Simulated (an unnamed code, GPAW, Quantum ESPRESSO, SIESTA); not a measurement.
**Code comparison for Cu₃Au (Pm-3m, 4 atoms in the cell)**

Self-consistent single point.

```
Cu3Au
1.0
    3.80711     0.00000     0.00000
    0.00000     3.80711     0.00000
    0.00000     0.00000     3.80711
Cu Au
3 1
Direct
  0.00000   0.50000   0.50000
  0.50000   0.00000   0.50000
  0.50000   0.50000   0.00000
  0.00000   0.00000   0.00000
```

Shared settings, as the unnamed code writes them: kpoints.mp_grid.grid = 4 4 4; scf.occupations.method = gaussian; scf.occupations.width = 0.272 eV. Potentials and cutoffs stand in the table.

```tsv
code	model	pressure (GPa)	cutoff
Quantum ESPRESSO	PBE, PSlibrary PAW (PBE) pseudopotentials	-3.87	50 Ry
unnamed code	PBE, default PAW files	-3.24	default
SIESTA	GGA PBE, numerical atomic orbitals DZP, PseudoDojo PBE standard norm-conserving potentials (rewritten from UPF to PSML)	-2.69	grid 300 Ry
GPAW	PBE, GPAW PAW datasets PBE (gpaw-data 1.0.1)	-2.19	800 eV
```

On the unnamed code's run: spin-orbit coupling is off. Spin polarisation is off.

The spread over the programs that give each value: pressure within 1.68 GPa.

SIESTA uses small atom-centred bases, whose incompleteness enters pressures, forces and empty levels differently from a plane-wave cutoff. The unnamed code's pressure is given at a fixed set of plane waves, as the other plane-wave codes print theirs; with its correction for the finite basis it is -3.14 GPa. In the pressure, GPAW (by 1.05) lies more than 1 GPa from the median of the plane-wave programs.

On the base mesh (9 9 9) the same programs gave: the unnamed code pressure -2.87 GPa; Quantum ESPRESSO pressure -3.50 GPa; GPAW pressure -1.81 GPa; SIESTA pressure -2.50 GPa.

The values differ from the base mesh's, so the mesh still matters here: the table compares the programs at equal settings.

The starting cell comes from a database of computed structures (which also holds hypothetical and non-ambient phases and stackings), without a prior relaxation at this level. Its lattice was rescaled by a random factor within 2.5 % of one.

Left out of this page: Elk and FLEUR (not drawn, or without a comparable value).

Keys are those of the unnamed code.
